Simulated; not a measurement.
Worked sum: formation energy of K(BH4)2 (Fm-3m) from the elements

This concerns the formation energy of K(BH4)2 (Fm-3m) from the elements. Reaction: 2 B (R-3m) + K (bcc) + 4 H2 (gas) → K(BH4)2 (Fm-3m). The sign is products less reactants. The value is per atom of the solid.

K(BH4)2 (Fm-3m), 11 atoms in the cell; this is a hypothetical structure built by hand. K gives one electron where two BH4 groups need two, so the cell has an odd number of electrons and a hole in the BH4 states. Magnetic states weren't compared, and one lower in energy could change the sign of a small formation energy. Conventional cell: a = 7.483 Å, b = 7.483 Å, c = 7.483 Å, α = 90.00°, β = 90.00°, γ = 90.00°.

Method: PAW, neutral cells at 0 K with nuclei at rest, on structures from PBE. The program runs with its default PAW set. Other levels take these structures. The lattices are those relaxed with PBE, so at other levels the solids can be strained, which adds to the spread. A dispersion term (D3(BJ), or D4 for r2SCAN) was computed beside these levels and is taken off wherever the name lacks it. The PAW files were made for PBE and serve at the other functionals too. Space groups of crystals are read within 0.01 Å.

Total energies of the cells in eV, at zero smearing width. They compare only within one column; the weights balance every element.

| cell | atoms | weight | r2SCAN | RPBE |
|---|---|---|---|---|
| K(BH4)2 (Fm-3m) | 11 | +6 | -1983.05629 | -1983.56890 |
| B (R-3m) | 12 | −1 | -1878.64446 | -1884.05649 |
| K (bcc) | 1 | −6 | -1542.47772 | -1542.07899 |
| H2 (gas) | 2 | −24 | -31.88989 | -32.07150 |

r2SCAN: 6 × (-1983.05629) − (-1878.64446) − 6 × (-1542.47772) − 24 × (-31.88989) = 0.530 eV; dividing by 66 atoms gives 0.01 eV/atom.

RPBE: 6 × (-1983.56890) − (-1884.05649) − 6 × (-1542.07899) − 24 × (-32.07150) = 4.833 eV; dividing by 66 atoms gives 0.07 eV/atom.

What follows from the r2SCAN value: A formula unit of K(BH4)2 has 11 atoms, so forming it from the elements costs 0.0080 × 11 = 0.088 eV in the state that was run, or 8.5 kJ/mol at 96.485 kJ/mol per eV.
